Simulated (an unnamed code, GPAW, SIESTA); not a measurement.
**One structure in several programs: RuSi (P2_13, 8 atoms in the cell)**

Band-structure calculation.

```xyz
8
Lattice="4.5961 0.0000 0.0000 0.0000 4.5961 0.0000 0.0000 0.0000 4.5961" Properties=species:S:1:pos:R:3 pbc="T T T"
Si     0.7446     1.5535     3.0426
Si     3.0426     0.7446     1.5535
Si     3.8516     3.8516     3.8516
Si     1.5535     3.0426     0.7446
Ru     4.0078     2.8864     1.7098
Ru     1.7098     4.0078     2.8864
Ru     0.5883     0.5883     0.5883
Ru     2.8864     1.7098     4.0078
```

Shared settings, as the unnamed code writes them: kpoints.mp_grid.grid = 7 7 7; scf.occupations.method = fermi_dirac; scf.occupations.width = 0.0037 Ry. Potentials and cutoffs stand in the table.

```
code                                                                                                                      model  gap along the path (eV)  smallest direct gap (eV)       cutoff
------  -----------------------------------------------------------------------------------------------------------------------  -----------------------  ------------------------  -----------
unnamed                                                                                                  PBE, default PAW files                     0.24                      0.39      30.9 Ry
GPAW                                                                               PBE, GPAW PAW datasets PBE (gpaw-data 1.0.1)                     0.24                      0.39       550 eV
SIESTA  GGA PBE, numerical atomic orbitals DZP, PseudoDojo PBE standard norm-conserving potentials (rewritten from UPF to PSML)                     0.22                      0.37  grid 400 Ry
```

On the unnamed code's run: spin polarisation is off.

The spread over the programs that give each value: gap along the path within 0.02 eV; smallest direct gap within 0.02 eV. The paths aren't sampled alike: GPAW's points lie further apart than SIESTA's, and the unnamed code's path leaves out the M–R line, so part of this spread can come from the sampling.

SIESTA uses small atom-centred bases, whose incompleteness enters pressures, forces and empty levels differently from a plane-wave cutoff.

The starting cell has typed, rounded lattice constants, without a prior relaxation at this level. Its lattice was rescaled by a random factor within 2.5 % of one. The cell is compressed, at a computed pressure of about 27 GPa, so these aren't the gaps of the relaxed crystal.

Left out of this page: Quantum ESPRESSO (not drawn, or without a comparable value).

Keys are those of the unnamed code.
